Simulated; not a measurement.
**Hypothetical P6_3/mmc GeS2, element substitutions**

Start from GeS₂ in the 2H-MoS2 type structure (space group P6_3/mmc, No. 194; a hypothetical phase, not in the database extracts checked; layered, stacked along the Cartesian z axis).

```xyz
6
Lattice="3.4275 0.0000 0.0000 -1.7138 2.9683 0.0000 0.0000 0.0000 10.6216" Properties=species:S:1:pos:R:3 pbc="T T T"
Ge     0.0000     1.9789     2.6554
Ge     1.7138     0.9894     7.9662
S      0.0000     1.9789     6.4356
S      1.7138     0.9894     1.1247
S      1.7138     0.9894     4.1861
S      0.0000     1.9789     9.4969
```

Each row replaces one element on all its sites; cell and atoms are relaxed.

Calculations: PBE-D3(BJ)/PAW, scalar-relativistic without spin-orbit coupling, earlier PAW set.

| change | band gap | lattice parameter a |
|---|---|---|
| base | zero | 6.477 bohr |
| S → I | [?] | 7.708 bohr |
| Ge → Re | zero | 5.874 bohr |
| S → Se | zero | [?] |

Q: Complete the table.

A: 
- S → I, band gap: 1.43 eV
- S → Se, lattice parameter a: 6.909 bohr

With I present, leaving out spin-orbit coupling can change the band edges. No phonon test of stability was made. As relaxed here, GeI2, ReS2 and GeSe2 are hypothetical phases, not in the database extracts checked. The final runs are not spin-polarised. The cell of ReS2 changed shape markedly on relaxing, but it kept the parent's space group and sixfold coordination of the metal. ReS2 has a high density of states at the Fermi level and may be magnetic at this level.
